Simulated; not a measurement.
Take SrTiO3 in the cubic perovskite structure (space group Pm-3m, No. 221; a = 3.936 Å) as the base. Axes: x, y, z lie along the cube axes.

The change: biaxial strain +0.47 %, plane normal [111], relaxed out of plane (Cartesian); in-plane vectors clamped, the third vector and the atoms free.

Levels (PAW): PBE (420 eV, spin-orbit coupling left out); r2SCAN (500 eV, scalar-relativistic without spin-orbit coupling).

The geometry is relaxed with PBE.

| Quantity | Value |
|---|---|
| PBE pressure | -1.10 GPa |
| PBE smallest direct gap | 2.15 eV |
| PBE lowest conduction level above the VBM at special points | Γ 1.81 eV; L 1.97 eV; F 3.64 eV; P₂ 4.28 eV |

With r2SCAN at the same geometry, the pressure falls by 4.07 GPa (-1.10 GPa → -5.17 GPa); the smallest direct gap rises by 0.385 eV, from 2.15 eV to 2.54 eV; the lowest conduction level above the VBM at special points changes from Γ 1.81 eV; L 1.97 eV; F 3.64 eV; P₂ 4.28 eV to Γ 2.17 eV; L 2.33 eV; F 3.98 eV; P₂ 4.63 eV.

Single points use the geometry relaxed with PBE. Their cutoffs differ, which shifts pressures a little. Stability against distortions was not tested. The final runs are not spin-polarised. Many cubic perovskites are stable only at high temperature; tilts and polar distortions were not tested. k-point labels follow each cell's own Brillouin zone.
